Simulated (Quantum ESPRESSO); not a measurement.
## How a calculation on P₂O₅ (Fdd2, 14 atoms in the cell) responds to its settings

```yaml
crystal:
  lattice:
    - [0.00000, 8.15140, 2.61922]
    - [4.06412, 0.00000, 2.61922]
    - [4.06412, 8.15140, 0.00000]
  atoms:
    - { symbol: P, position: [0.55189, 0.23901, 0.59783] }
    - { symbol: P, position: [0.23901, 0.55189, 0.61127] }
    - { symbol: P, position: [0.63873, 0.65217, 0.01099] }
    - { symbol: P, position: [0.65217, 0.63873, 0.69811] }
    - { symbol: O, position: [0.85142, 0.40970, 0.25888] }
    - { symbol: O, position: [0.40970, 0.85142, 0.48000] }
    - { symbol: O, position: [0.77000, 0.99112, 0.84030] }
    - { symbol: O, position: [0.99112, 0.77000, 0.39858] }
    - { symbol: O, position: [0.50017, 0.50017, 0.99983] }
    - { symbol: O, position: [0.25017, 0.25017, 0.74983] }
    - { symbol: O, position: [0.48969, 0.35213, 0.78371] }
    - { symbol: O, position: [0.35213, 0.48969, 0.37447] }
    - { symbol: O, position: [0.87553, 0.46629, 0.89787] }
    - { symbol: O, position: [0.46629, 0.87553, 0.76031] }
```

Base run A: PBEsol, GBRV 1.5 ultrasoft (PBESOL) pseudopotentials run with Quantum ESPRESSO 7.5, self-consistent single point.

Its settings: ecutwfc = 40 Ry; ecutrho = 200 Ry; occupations = fixed; potentials = {P: p_pbesol_v1.5.uspp.F.UPF, O: o_pbesol_v1.2.uspp.F.UPF}; K_POINTS = automatic 3 3 3 0 0 0; nbnd = 44; conv_thr = 1e-10 Ry.

The starting cell comes from a database of computed structures (which also holds hypothetical and non-ambient phases and stackings), without a prior relaxation at this level. In the base run, with a pressure of about 5 GPa the cell is away from its equilibrium volume at this level.

ΔF is the free energy per atom less that of run A. 

Run A gave: pressure (GPa) 5.35; largest force (eV/Å) 0.823; gap on the mesh (eV) 5.736.

Runs:
- B: lattice scaled by 0.97
- C: lattice scaled by 0.97; ecutwfc: 40 Ry → 24 Ry; ecutrho: 200 Ry → 120 Ry
- D: lattice scaled by 0.985
- E: lattice scaled by 0.985; ecutwfc: 40 Ry → 24 Ry; ecutrho: 200 Ry → 120 Ry
- F: lattice scaled by 1.015
- G: lattice scaled by 1.015; ecutwfc: 40 Ry → 24 Ry; ecutrho: 200 Ry → 120 Ry
- H: lattice scaled by 1.03
- I: lattice scaled by 1.03; ecutwfc: 40 Ry → 24 Ry; ecutrho: 200 Ry → 120 Ry
- J: ecutwfc: 40 Ry → 24 Ry; ecutrho: 200 Ry → 120 Ry

Question: What does run C change against A?

Answer: The free energy goes up by 782 meV/atom, the pressure goes from 5.35 to -19.20 GPa, the largest force goes from 0.823 to 4.296 eV/Å and the gap on the mesh goes from 5.736 to 6.747 eV. The negative pressure of this compressed cell is an artefact of the low cutoff (Pulay stress).

Question: What does run J change against A?

Answer: The free energy rises by 680 meV/atom, the pressure goes from 5.35 to -37.45 GPa, the largest force goes from 0.823 to 0.625 eV/Å and the gap on the mesh goes from 5.736 to 5.645 eV. The fall in pressure is Pulay stress from the unconverged basis, not a real tension: at either cutoff, the energy changes with volume in nearly the same way.

```
run  ΔF (meV/atom)  pressure (GPa)  largest force (eV/Å)  gap on the mesh (eV)
---  -------------  --------------  --------------------  --------------------
A             0.00            5.35                 0.823                 5.736
B            106.2           27.62                 4.480                 6.835
C            781.7          -19.20                 4.296                 6.747
D             35.2           15.38                 2.529                 6.351
E            715.0          -29.45                 2.333                 6.264
F             -4.2           -2.81                 0.667                 5.073
G            675.3          -43.66                 0.806                 4.982
H             18.2           -9.37                 1.953                 4.417
I            703.9          -48.72                 2.019                 4.331
J            680.5          -37.45                 0.625                 5.645
```
